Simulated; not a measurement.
Step 2 of the relaxation of Mg on the Si site in 3C silicon carbide, charge −2: positions (Å) and forces (eV/Å). Calculation: PBE, PAW (plane waves to 420 eV). 2×2×2 shifted k-points, no spin polarisation. The relaxation began from host sites, with small random moves. Other starts of this defect can end lower.

```
64
Lattice="8.7600 0.0000 0.0000 0.0000 0.0000 -8.7600 0.0000 8.7600 0.0000" Properties=species:S:1:pos:R:3:forces:R:3 pbc="T T T"
Mg     0.0145     0.0444     0.0120   -0.5978   -0.9727   -0.4234
Si    -0.0068     2.1657    -2.2021   -0.6083    0.5039    0.7019
Si     2.2202     2.1911     0.0239   -1.3562   -0.3789    0.3674
Si     2.2050    -0.0112    -2.1938   -0.8078   -0.3133    0.5651
C      1.1098     3.3052    -1.0995   -0.0639   -0.5140    0.0123
C      1.1086     1.1300    -3.2749   -0.0448   -0.8269   -0.4523
C      3.2689     1.1108    -1.0921    0.6837   -0.3076   -0.1431
C      3.2933     3.2944    -3.2799   -0.1087   -0.1269   -0.1009
Si     0.0201     4.3790    -0.0065   -0.3723    0.0846    0.0063
Si     0.0124     6.5981    -2.2113    0.5995   -0.6096    0.9746
Si     2.1750     6.5635    -0.0174    0.0261    0.5633   -0.5896
Si     2.1848     4.3804    -2.1879    0.1486    0.2459   -0.1375
C      1.1430     7.6033    -1.1676    1.2597   -0.7236   -0.7121
C      1.0969     5.4662    -3.3043   -0.0465    0.0433   -0.0240
C      3.3113     5.4614    -1.1077   -0.1605    0.0814    0.3609
C      3.2902     7.6798    -3.2959    0.3287   -0.2057   -0.1792
Si    -0.0094     0.0005    -4.3669    0.3403    0.2549   -0.2815
Si     0.0145     2.1867    -6.5784    0.3767   -0.1229   -0.2463
Si     2.1829     2.1968    -4.3766    0.2323    0.1147   -0.2034
Si     2.1933    -0.0237    -6.5673   -0.5244    1.8157   -0.6121
C      1.0967     3.2980    -5.4688   -0.1156    0.0794    0.0976
C      1.1225     1.1496    -7.6129    2.3085    1.2900    1.5086
C      3.2864     1.1003    -5.4609    0.0979   -0.2169   -0.0011
C      3.2953     3.2860    -7.6661    0.3263    0.4275    0.0968
Si     0.0040     4.3782    -4.3780   -0.1059    0.0046   -0.0749
Si    -0.0143     6.5920    -6.5752   -0.1791   -0.3812   -0.0381
Si     2.1926     6.5783    -4.3823   -0.0705   -0.1159    0.0463
Si     2.1834     4.3817    -6.5790    0.1515   -0.1805    0.1461
C      1.1221     7.6713    -5.4970   -0.6710   -0.2964    0.8572
C      1.1103     5.4690    -7.6660   -0.3027    0.1436    0.0938
C      3.2856     5.4774    -5.4807    0.1239   -0.0501    0.1403
C      3.2808     7.6806    -7.6499    0.3291   -0.7553   -0.3959
Si     4.3771    -0.0144    -0.0029   -0.0448    0.6316    0.1720
Si     4.3865     2.1926    -2.1881   -0.0102   -0.0554    0.0528
Si     6.5635     2.2064    -0.0347    0.7891   -0.7678    0.1135
Si     6.5535     0.0153    -2.1581    0.9347    0.5804   -0.5101
C      5.4765     3.2885    -1.0872   -0.3931    0.4578   -0.2336
C      5.4690     1.0947    -3.2938   -0.1483   -0.0907   -0.0975
C      7.6061     1.1517    -1.1725   -1.0847    1.1895   -0.6437
C      7.6604     3.2966    -3.3009    0.2815   -0.0186    0.0265
Si     4.3827     4.3787    -0.0008    0.0315   -0.0205   -0.0385
Si     4.3850     6.5724    -2.1930   -0.0758    0.2072    0.0604
Si     6.5718     6.5614     0.0485    0.5076    0.6944   -0.4197
Si     6.5903     4.3894    -2.1791   -0.3273   -0.4206   -0.2203
C      5.4742     7.6994    -1.1119   -0.2531   -1.1020    0.6243
C      5.4779     5.4753    -3.2737    0.0282    0.0591   -0.2461
C      7.6516     5.4624    -1.1030    0.4683    0.5056    0.2907
C      7.6860     7.6469    -3.2656   -0.9058    0.5808   -0.7017
Si     4.3772     0.0091    -4.3805    0.0976    0.0232   -0.0116
Si     4.3767     2.1885    -6.5660    0.0707   -0.1279   -0.0619
Si     6.5741     2.1872    -4.3857   -0.1409    0.1817    0.2723
Si     6.5758    -0.0116    -6.5580    0.2913   -0.3319   -0.6455
C      5.4730     3.2903    -5.4715    0.0013   -0.0207   -0.1009
C      5.4819     1.0941    -7.6591   -0.2073    0.0793   -0.1292
C      7.6490     1.1144    -5.4823    0.3508   -0.3663    0.3815
C      7.6706     3.3002    -7.6607   -0.1265   -0.0791   -0.1564
Si     4.3838     4.3793    -4.3755   -0.0353    0.1169   -0.0138
Si     4.3884     6.5729    -6.5617   -0.0611    0.1187   -0.2132
Si     6.5729     6.5661    -4.3878    0.1139    0.1272    0.2892
Si     6.5772     4.3854    -6.5689   -0.0287   -0.0411   -0.0818
C      5.4762     7.6749    -5.4662   -0.3315   -0.0646    0.3293
C      5.4684     5.4733    -7.6714   -0.3741   -0.3286    0.2537
C      7.6571     5.4586    -5.4573    0.4260    0.1455   -0.0902
C      7.6097     7.5925    -7.5781   -1.0402   -0.4181    0.3904
```

The cell's energy here lies 0.71 eV above the relaxed end, reached after 5 steps.
